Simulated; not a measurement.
(MgO)6/(NbN)6 rock salt (001) superlattice on MgO (NbN started in this type and distorted on relaxing)

A (001) superlattice of 6 layers of MgO and 6 of NbN (both started in the rock salt type), in-plane lattice that of MgO; the cell holds Mg6O6Nb6N6. On relaxing, the NbN layer leaves the ideal rock salt structure: its Nb planes pair up, with short and long spacings in turn, and the barriers are for this distorted layer. NbN is a metal, and barriers are from its Fermi level to the edges of the other layer.

All values below come from PBE (plane waves to 420 eV, PAW). No spin–orbit coupling; the runs are not spin-polarised. Its k-point mesh 12×12×2, Fermi–Dirac width 0.05 eV.

period: 26.68 Å
in-plane lattice vector: 3.008 Å
strain of undistorted bulk rock salt NbN held on this lattice, in plane and along the normal: -3.80 %, then +2.11 %
hole barrier (PBE): 3.69 eV
electron barrier (PBE): 0.77 eV

```yaml
crystal:
  lattice:
    - [3.00776, 0.00000, 0.00000]
    - [0.00000, 3.00776, 0.00000]
    - [0.00000, 0.00000, 26.67558]
  atoms:
    - { symbol: Mg, position: [0.00000, 0.00000, 0.00183] }
    - { symbol: O, position: [0.50000, 0.50000, 0.00140] }
    - { symbol: Mg, position: [0.50000, 0.50000, 0.08144] }
    - { symbol: O, position: [0.00000, 0.00000, 0.08153] }
    - { symbol: Mg, position: [0.00000, 0.00000, 0.16124] }
    - { symbol: O, position: [0.50000, 0.50000, 0.16122] }
    - { symbol: Mg, position: [0.50000, 0.50000, 0.24095] }
    - { symbol: O, position: [0.00000, 0.00000, 0.24097] }
    - { symbol: Mg, position: [0.00000, 0.00000, 0.32075] }
    - { symbol: O, position: [0.50000, 0.50000, 0.32066] }
    - { symbol: Mg, position: [0.50000, 0.50000, 0.40036] }
    - { symbol: O, position: [0.00000, 0.00000, 0.40079] }
    - { symbol: Nb, position: [0.00000, 0.00000, 0.49136] }
    - { symbol: N, position: [0.50000, 0.50000, 0.48012] }
    - { symbol: Nb, position: [0.50000, 0.50000, 0.56511] }
    - { symbol: N, position: [0.00000, 0.00000, 0.57694] }
    - { symbol: Nb, position: [0.00000, 0.00000, 0.66412] }
    - { symbol: N, position: [0.50000, 0.50000, 0.65182] }
    - { symbol: Nb, position: [0.50000, 0.50000, 0.73807] }
    - { symbol: N, position: [0.00000, 0.00000, 0.75037] }
    - { symbol: Nb, position: [0.00000, 0.00000, 0.83708] }
    - { symbol: N, position: [0.50000, 0.50000, 0.82524] }
    - { symbol: Nb, position: [0.50000, 0.50000, 0.91083] }
    - { symbol: N, position: [0.00000, 0.00000, 0.92207] }
```
